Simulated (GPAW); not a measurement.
GPAW 25.7.0, DFT, PBE, plane waves, PAW datasets of gpaw-data 1.0.1: rock-salt TiC (Ti4C4), 8 atoms. Basis and mesh were picked for this test and aren't claimed converged.

```python
from ase import Atoms
from ase.parallel import parprint
from gpaw import GPAW

atoms = Atoms(
    'Ti4C4',
    cell=
    [[4.3300000, 0.0000000, 0.0000000],
     [0.0000000, 4.3300000, 0.0000000],
     [0.0000000, 0.0000000, 4.3300000]],
    scaled_positions=
    [[0.0000000, 0.0000000, 0.0000000],
     [0.0000000, 0.5000000, 0.5000000],
     [0.5000000, 0.0000000, 0.5000000],
     [0.5000000, 0.5000000, 0.0000000],
     [0.5000000, 0.0000000, 0.0000000],
     [0.5000000, 0.5000000, 0.5000000],
     [0.0000000, 0.0000000, 0.5000000],
     [0.0000000, 0.5000000, 0.0000000]],
    pbc=True)
atoms.calc = GPAW(
    mode={'name': 'pw', 'ecut': 500},
    xc='PBE',
    kpts={'size': [6, 6, 6], 'gamma': True},
    occupations={'name': 'fermi-dirac', 'width': 0.1},
    convergence={'density': 1e-05},
    maxiter=150,
    parallel={'kpt': 12, 'band': 1, 'domain': 2, 'sl_auto': False, 'augment_grids': True},
    txt='-')
parprint('free energy', atoms.get_potential_energy(force_consistent=True))
parprint('forces', atoms.get_forces().tolist())
```

The program reports k-points after symmetry: 20, bands: 43, electrons: 64, plane waves: 2103, coarse grid: 24*24*24, symmetry operations: 48.

Machine: one whole node, AMD EPYC (Zen 5), 96 cores on 1 socket, no SMT, 12 L3 cache groups.

Each time is the median wall time of two to five repeats, run one at a time on the otherwise empty machine; start-up is included. Processes are pinned to neighbouring cores unless said otherwise. The times hold for this build (conda-forge: Open MPI, OpenMP, OpenBLAS, FFTW, ScaLAPACK, ELPA). Scratch files lie in a memory file system.

Started as
```bash
OMP_NUM_THREADS=1 mpirun -np 24 gpaw python run.py
```
(24 ranks, parallel.kpt = 12, parallel.domain = 2) it takes 5.7 s and 35 SCF iterations.

**Question.** Estimate the wall time with 4 ranks, parallel.kpt = 4, parallel.domain = 1.

**Answer.** About 14 s (2 runs within 31 %): 2.5× as long, on 4 cores in place of 24, so 0.42× the core-time. The largest move is in the band solver (Davidson, Orthonormalize): 0.86 s to 6.5 s. What the program resolved moves too: groups over k-points from 12 to 4, domains from 2 x 1 x 1 to 1 x 1 x 1. SCF iterations go from 35 to 36.
